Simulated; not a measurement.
Abridged output:

```
Relaxation: its limit of steps is 50 (relax.max_steps)
Pseudopotential: Ni, paw, valence charge 18
Pseudopotential: Sn, paw, valence charge 14
Crystal: 7 atoms, lattice volume = 126.212 Å³
Basis set: ecut = 420 eV, 2467 PW (Γ), exchange–correlation on 60×90×72 points (8 copies of the dense FFT grid, shifted against one another)
Bands: 66, of which v1, the nominal top of the filled ones, is band 55 counted from 1 (54 counted from 0)
Symmetry: 4 space group operations
k-points: 270 of 968
Functional: x = pbe(κ = 0.804, μ = 0.2195149727645171), c = pbe(β = 0.06672455060314922)
SCF iter   1: F=—  HF=-41624.472745 eV  |F-HF|=—  |Δ(HF+E_count)|=         —  Δρ=1.83e-1  dr2=4.31e1  ethr=3.10e-3  ⟨swp⟩=5.9  Hψ=66417  notcnv=0  defer=197
SCF iter   2: F=—  HF=-41619.502211 eV  |F-HF|=—  |Δ(HF+E_count)|=    4.97e0  Δρ=3.77e-2  dr2=4.22e0  ethr=3.10e-3  ⟨swp⟩=3.0  Hψ=39392  notcnv=0  defer=900
SCF 1 converged in 12 iterations: F = -41617.855696 eV  dr2 = 2.77e-8
relax step   1: F+E_penalty+E_count = -41617.85569595 eV  Δ(F+E_penalty+E_count) = +0.000e0 eV  max|allowed force component| = 9.027e-2 eV/Å  Δτ_max = 0.0000 Å  P = +1.849 GPa  Ω = 126.212 Å³  fix = [a, b, gamma]  reactions: a +2.015, b +2.856 GPa; gamma +0.280 GPa/rad  (12 SCF iters, dr2 threshold 1.00e-7 eV, accepted)
[... steps on the carried basis left out ...]
relax step   5: F+E_penalty+E_count = -41617.85810623 eV  Δ(F+E_penalty+E_count) = -3.612e-5 eV  max|allowed force component| = 2.904e-3 eV/Å  Δτ_max = 0.0020 Å  P = +1.306 GPa  Ω = 126.776 Å³  energy of the carried Pulay correction = -1.198e-4 eV  fix = [a, b, gamma]  reactions: a +1.604, b +2.314 GPa; gamma +0.237 GPa/rad  (6 SCF iters, dr2 threshold 9.23e-9 eV, accepted)
Crystal: 7 atoms, lattice volume = 126.776 Å³
SCF iter   1: F=—  HF=-41617.858071 eV  |F-HF|=—  |Δ(HF+E_count)|=         —  Δρ=1.59e-4  dr2=6.84e-7  ethr=3.92e-7  ⟨swp⟩=3.1  Hψ=116572  notcnv=0
SCF iter   2: F=—  HF=-41617.858178 eV  |F-HF|=—  |Δ(HF+E_count)|=   1.07e-4  Δρ=8.11e-5  dr2=1.93e-7  ethr=6.22e-10  ⟨swp⟩=2.0  Hψ=31535  notcnv=0
SCF 6 converged in 8 iterations: F = -41617.858223 eV  dr2 = 1.88e-13
SCF converged after 8 iterations
Free energy (F): -41617.858223 eV
Internal energy: -41617.833543 eV  (E = F + TS)
E sigma→0 (E₀):  -41617.845883 eV
Entropy (-TS):   -0.024680 eV (-3.526 meV/atom)
[...]
  atom   1  Ni     0.00000000     0.00000000     0.00000000
  atom   2  Ni    -0.00000000    -0.00072356    -0.00006024
  atom   3  Ni     0.00000000     0.00072356     0.00006024
  atom   4  Sn     0.00000000    -0.00009558    -0.00067071
  atom   5  Sn    -0.00000000     0.00009558     0.00067071
  atom   6  Sn     0.00000000     0.00289876    -0.00059205
  atom   7  Sn    -0.00000000    -0.00289876     0.00059205
--- Stress (GPa, compression-positive) ---
        1.762527      -0.000000      -0.000000
       -0.000000       2.153354       0.000566
       -0.000000       0.000566      -0.001192
  P = ⅓ Tr σ = 1.3049 GPa (13.049 kbar)
--- Relaxed structure (5 steps of the walk, 5 accepted, 1 SCFs on fresh bases) ---
  cell:  # Å, volume = 126.7765 Å³
    - [4.0529145656, -2.378700102459443e-16, 0.0]
    - [2.0264572827999996, 6.083487004450835, -0.010010995501658836]
    - [7.970062270349488e-17, -1.3663896884541586, 5.144090311897236]
  atoms:
    - { symbol: Ni, position: [1.0184015503731792e-20, -2.0368031007463574e-20, 0.0] }
    - { symbol: Ni, position: [0.21627370951351182, 0.5674525809729766, 0.6641535676720606] }
    - { symbol: Ni, position: [0.7837262904864883, 0.43254741902702337, 0.3358464323279393] }
    - { symbol: Sn, position: [0.42858178797354185, 0.14283642405291633, 0.312745944518872] }
    - { symbol: Sn, position: [0.5714182120264583, 0.8571635759470837, 0.687254055481128] }
    - { symbol: Sn, position: [0.17177551313813944, 0.6564489737237214, 0.18782742760152193] }
    - { symbol: Sn, position: [0.8282244868618606, 0.34355102627627887, 0.8121725723984782] }
```

Question: What was computed, and what are the main results?

Answer: Ni3Sn4, 7 atoms in the cell, with plane-wave PAW DFT at the PBE level (420 eV), spin-orbit coupling left out, earlier PAW set. The last SCF converged to F = -41617.858223 eV, or -5945.4083 eV per atom, at a pressure of 1.30 GPa. The total energy compares only with runs of the same code, potentials and settings.

Without a gap, meshes like the base's 11×11×8 leave anisotropic stresses uncertain by several tenths of a GPa, and small strain energies with them. The cells carry an imposed strain or load. Stability against distortions was not tested. All final runs are without spin polarisation. The cell was made from Ni3Sn4 (space group C2/m, No. 12; non-magnetic) by this change: biaxial strain −1.14 %, plane normal [001], relaxed out of plane.

Keys are those of the program.
